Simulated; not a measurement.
A 65-atom cell of Ni interstitial in germanium, charge 0, off equilibrium (a step of a relaxation). All values below come from PBE, PAW (plane waves to 420 eV). 2×2×2 shifted k-points, no spin polarisation. The relaxation began from host sites, with small random moves. Other starts of this defect can end lower.

```
65
Lattice="11.520 0.000 0.000 0.000 11.520 0.000 0.000 0.000 11.520" Properties=species:S:1:pos:R:3 pbc="T T T"
Ge    -0.014    -0.006     0.015
Ge     0.008     2.902     2.898
Ge     1.418     1.429     1.462
Ge     1.442     4.338     4.348
Ge     2.892     0.027     2.904
Ge     2.800     2.795    -0.095
Ge     4.324     1.476     4.351
Ge     4.176     4.223     1.360
Ge     0.009     0.007     5.774
Ge    -0.025     2.888     8.634
Ge     1.439     1.448     7.218
Ge     1.406     4.345    10.064
Ge     2.880    -0.022     8.626
Ge     2.875     2.899     5.790
Ge     4.341     1.403    10.055
Ge     4.314     4.329     7.240
Ge     0.004     5.770     0.033
Ge    -0.002     8.656     2.901
Ge     1.442     7.219     1.467
Ge     1.453    10.091     4.329
Ge     2.880     5.736     2.864
Ge     2.878     8.659     0.029
Ge     4.380     7.155     4.286
Ge     4.319    10.099     1.465
Ge     0.002     5.774     5.784
Ge     0.017     8.648     8.648
Ge     1.460     7.211     7.205
Ge     1.443    10.087    10.097
Ge     2.887     5.783     8.668
Ge     2.902     8.613     5.724
Ge     4.322     7.220    10.120
Ge     4.320    10.061     7.183
Ge     5.768     0.011     0.031
Ge     5.731     2.903     2.865
Ge     7.205     1.463     1.462
Ge     7.180     4.366     4.346
Ge     8.641     0.009     2.890
Ge     8.645     2.891     0.019
Ge    10.095     1.440     4.318
Ge    10.075     4.332     1.463
Ge     5.758     0.020     5.782
Ge     5.770     2.890     8.656
Ge     7.202     1.458     7.207
Ge     7.212     4.325    10.095
Ge     8.645     0.022     8.651
Ge     8.639     2.877     5.741
Ge    10.081     1.451    10.099
Ge    10.062     4.330     7.189
Ge     5.750     5.739    -0.005
Ge     5.787     8.676     2.895
Ge     7.225     7.252     1.449
Ge     7.210    10.111     4.354
Ge     8.652     5.795     2.898
Ge     8.655     8.654    -0.030
Ge    10.086     7.226     4.357
Ge    10.068    10.075     1.454
Ge     5.774     5.777     5.830
Ge     5.752     8.657     8.666
Ge     7.213     7.231     7.247
Ge     7.194    10.106    10.086
Ge     8.647     5.763     8.654
Ge     8.642     8.663     5.790
Ge    10.103     7.194    10.081
Ge    10.090    10.095     7.223
Ni     6.037     5.293     2.332
```

**Question.** Which atoms (counted from 1) feel the largest forces, and how much energy is released by the end of this relaxation?

**Answer.** 
| atom | Fx | Fy | Fz | size (eV/Å) |
|---|---|---|---|---|
| Ni65 | 0.27 | -0.13 | 0.06 | 0.30 |
| Ge8 | -0.04 | 0.21 | 0.09 | 0.23 |
| Ge34 | 0.02 | -0.20 | -0.02 | 0.21 |
| Ge36 | 0.09 | -0.01 | 0.13 | 0.16 |
| Ge49 | -0.04 | 0.00 | -0.15 | 0.15 |
Relaxation lowers the energy by 0.12 eV.
